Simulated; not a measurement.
# Ir-slab (2×2) on MoS2 (√3×√3), started at parallel, shifted by (1/3,2/3) (MoS2 trigonal-prismatic (1H); layers strained to one cell); the local minimum reached from a spacing of 2.9 Å, and another start can end elsewhere

Calculation: PBE+D3(BJ) (plane waves to 420 eV, PAW). No spin–orbit coupling; the runs are not spin-polarised. Its k-point mesh 9×9×1, Fermi–Dirac width 0.05 eV. A dipole correction is on.

```
Item                                                                                                                                                                       Value
----------------------------------------------------------------------------------  --------------------------------------------------------------------------------------------
gap between facing atomic planes                                                                                                                                          2.26 Å
step of the vacuum level across the stack (top less bottom)                                                                                                             +0.59 eV
interaction energy of the frozen layers                                                                                                                            -105.0 meV/Å²
interaction energy without the D3 term at this geometry                                                                                                             -23.1 meV/Å²
work functions of the lower and upper faces                                                                                                                     4.87 and 5.47 eV
estimate of the barrier from a rigid shift of the sheet's edges                     withheld, since binding this strong or this close can mix the sheet's bands with the metal's
work function of the free Ir-slab face                                                                                                                                   5.49 eV
electron barrier by the Schottky–Mott rule, from the layers frozen as in the stack                                                                                       1.38 eV
```

```yaml
crystal:
  lattice:
    - [5.46286, 0.00000, 0.00000]
    - [-2.73143, 4.73097, 0.00000]
    - [0.00000, 0.00000, 30.67100]
  atoms:
    - { symbol: S, position: [0.33189, 0.99837, 0.30620] }
    - { symbol: S, position: [0.66647, 0.66811, 0.30620] }
    - { symbol: S, position: [0.00163, 0.33353, 0.30620] }
    - { symbol: Mo, position: [0.33465, 0.33340, 0.35722] }
    - { symbol: Mo, position: [0.66660, 0.00125, 0.35722] }
    - { symbol: Mo, position: [0.99875, 0.66535, 0.35722] }
    - { symbol: S, position: [0.32556, 0.99242, 0.40906] }
    - { symbol: S, position: [0.66686, 0.67444, 0.40906] }
    - { symbol: S, position: [0.00758, 0.33314, 0.40906] }
    - { symbol: Ir, position: [0.15227, 0.33275, 0.48283] }
    - { symbol: Ir, position: [0.18048, 0.84773, 0.48283] }
    - { symbol: Ir, position: [0.66667, 0.33333, 0.48553] }
    - { symbol: Ir, position: [0.66725, 0.81952, 0.48283] }
    - { symbol: Ir, position: [0.33333, 0.66667, 0.55520] }
    - { symbol: Ir, position: [0.33222, 0.17210, 0.55526] }
    - { symbol: Ir, position: [0.83988, 0.66778, 0.55526] }
    - { symbol: Ir, position: [0.82790, 0.16012, 0.55526] }
    - { symbol: Ir, position: [0.50000, 0.50000, 0.62646] }
    - { symbol: Ir, position: [0.50000, 0.00000, 0.62646] }
    - { symbol: Ir, position: [0.00000, 0.50000, 0.62646] }
    - { symbol: Ir, position: [0.00000, 0.00000, 0.62652] }
    - { symbol: Ir, position: [0.16667, 0.33333, 0.69765] }
    - { symbol: Ir, position: [0.16667, 0.83333, 0.69765] }
    - { symbol: Ir, position: [0.66667, 0.33333, 0.69765] }
    - { symbol: Ir, position: [0.66667, 0.83333, 0.69765] }
```
